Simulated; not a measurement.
## NH3 on the 1x1 (100) surface of rock-salt TiN (cut with top plane N + Ti), one in a 2x2 cell, started at the site 'bridge N-Ti (span 2.1 Å)'

Host crystal: rock-salt TiN, a metal or without a clear band gap (PBE).

Level of theory: r2SCAN, at the PBE geometry (plane waves to 500 eV, PAW).

Set-up: 36 atoms, 6.5 Å thick at the start under the adsorbate (thin: gaps and levels are the slab's own); mesh 5x5x1; 0.1 eV smearing; dipole correction on; single point; no symmetry held, on the structure that PBE left; no spin, no spin-orbit, no U, no dispersion correction. At the end it is bonded to Ti. In PBE it is, or lies within 0.03 eV of, the lowest of the starts that converged; the order may differ at this level.

```yaml
adsorption energy against NH3(g) at the same level: -0.70 eV
work_function_of_the_top_face: 1.55 eV
change_of_the_work_function: -1.18 eV
change_of_the_step_from_the_bottom_to_the_top_vacuum_level_against_the_clean_slab: -1.20 eV
height of the binding atom over the mean of the host atoms within 0.3 Å of the top one: 2.318 Å
nearest_host_atoms_of_the_binding_atom: Ti at 2.32 Å, N at 3.06 Å, N at 3.10 Å
note: in the relaxation the adsorbate left its starting site by 1.1 Å
cost: about 6 core-minutes (a rough figure)
```

A negative adsorption energy means that the adsorbate is more stable on the surface than in its reference.
